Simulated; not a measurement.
Consider Y in the hcp (Mg type) structure (space group P6_3/mmc, No. 194; relaxed with 0.1 eV smearing).

```
Y
1.0
    3.65235     0.00000     0.00000
   -1.82617     3.16303     0.00000
    0.00000     0.00000     5.70294
Y
2
Direct
  0.66667   0.33333   0.75000
  0.33333   0.66667   0.25000
```

Cartesian axes are those of the cell as printed.

Level of theory: Kohn–Sham DFT with the PBE functional, run with PAW and 420 eV plane waves, no spin-orbit coupling.

Strains are applied to the cell and any free atomic positions relax.

One change was made to it. Results:

```csv
quantity,base,after
shortest interatomic distance,6.702 bohr,6.789 bohr
"pressure (mean of the normal stresses, compression positive)",0.0 GPa,-0.8 GPa
energy relative to the base (free energy F),0 meV/atom,+3.1 meV/atom
```

Q: Which of these changes matches the shifts?
(A) uniaxial strain ε_zz = +1.50 %
(B) uniaxial strain ε_zz = +2.00 %
(C) uniaxial strain ε_zz = −3.00 %

A: B, uniaxial strain ε_zz = +2.00 %. For comparison, the energy relative to the base in the other runs: uniaxial strain ε_zz = −3.00 % gives +7.6 meV/atom; uniaxial strain ε_zz = +1.50 % gives +1.8 meV/atom.

No phonon test of stability was made. The final runs are not spin-polarised.
